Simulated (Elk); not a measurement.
## Converging the k-point mesh at a smearing width of 0.05 eV: Ru (P-3m1, 2 atoms in the cell)

```yaml
crystal:
  lattice:
    - [1.35093, -2.33989, 0.00000]
    - [1.35093, 2.33989, 0.00000]
    - [0.00000, 0.00000, 4.26716]
  atoms:
    - { symbol: Ru, position: [0.33333, 0.66667, 0.26172] }
    - { symbol: Ru, position: [0.66667, 0.33333, 0.75000] }
```

Method: PBE, all-electron FP-LAPW, Elk's shipped species files, LAPW+lo basis in Elk 10.2.4.

Base settings: xctype = 20; rgkmax = 8; swidth = 0.00367493 Ha; ngridk = 8 8 5; gmaxvr = 14 1/bohr; nxoapwlo = 1; maxscl = 100.

In this ladder: swidth = 0.00183747 Ha.

Only quantities that move along the ladder and can be compared are tabulated.

The starting cell has typed, rounded lattice constants, without a prior relaxation at this level. Its lattice was rescaled by up to half a per cent. One atom was moved a little off its site on purpose. Spin polarisation is off. Values depend on the basis (sphere radii, cutoffs, local orbitals), which need not be converged.

Steps (ngridk): 5 5 3; 6 6 3; 7 7 4; 9 9 5; 10 10 6; 13 13 7; 15 15 9; 18 18 10; 22 22 13; 27 27 15.

Task: What is the coarsest ngridk that holds the free energy within 5 meV/atom of the last step, with all finer ones?

Result: 13 13 7; the step before is off by 7.9 meV/atom.

```tsv
ngridk	free energy less the last step's (meV/atom)
5 5 3	-10.25
6 6 3	39.84
7 7 4	27.31
9 9 5	-12.17
10 10 6	7.86
13 13 7	2.08
15 15 9	-2.24
18 18 10	-0.25
22 22 13	-1.99
27 27 15	0.00
```
